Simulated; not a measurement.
Consider Hf-vacancy pair (Hf on one host Ti site, one Ti site vacant) in rock-salt TiN, neutral cell. The step: direct exchange of Hf with the vacancy (Hf-vacancy distance between ideal sites 3.00 Å throughout); the atom moves 2.87 Å along (0.00, 0.48, 0.48) of the unit cell; the moving atom starts with neighbours 2 N at 2.13, 2 N at 2.16, 2 N at 2.20 Å and ends with 2 N at 2.13, 2 N at 2.16, 2 N at 2.20 Å. DFT values are from the program (plane-wave PAW, 420 eV unless said) in a cell of 64 host sites, spin-restricted, static, with no finite-size correction. Forms of the defect that were not tried may lie lower. For the PBE band: the saddle point's order was not checked, and it lies on a symmetry element of the cell, where a band can be held.

```json
[
 {"Level": "CHGNet universal potential (has no charge state), its own band", "Forward barrier (eV)": "2.44", "Cost of the band or of the saddle's single point": "-"},
 {"Level": "PBE, a 2×2×2 k-point mesh shifted by half a step, band relaxed", "Forward barrier (eV)": "4.52", "Cost of the band or of the saddle's single point": "roughly 80 core-minutes"},
 {"Level": "PBE, a 4×4×4 k-point mesh shifted by half a step, same geometries", "Forward barrier (eV)": "4.66", "Cost of the band or of the saddle's single point": "very roughly 18 core-minutes"},
 {"Level": "r2SCAN at 500 eV, a 2×2×2 k-point mesh shifted by half a step, same geometries", "Forward barrier (eV)": "…", "Cost of the band or of the saddle's single point": "roughly 5 core-minutes"}
]
```

Some entries are withheld; supply them.


- r2SCAN at 500 eV, a 2×2×2 k-point mesh shifted by half a step, same geometries, Forward barrier (eV): 4.63

The program is an electronic-structure code.
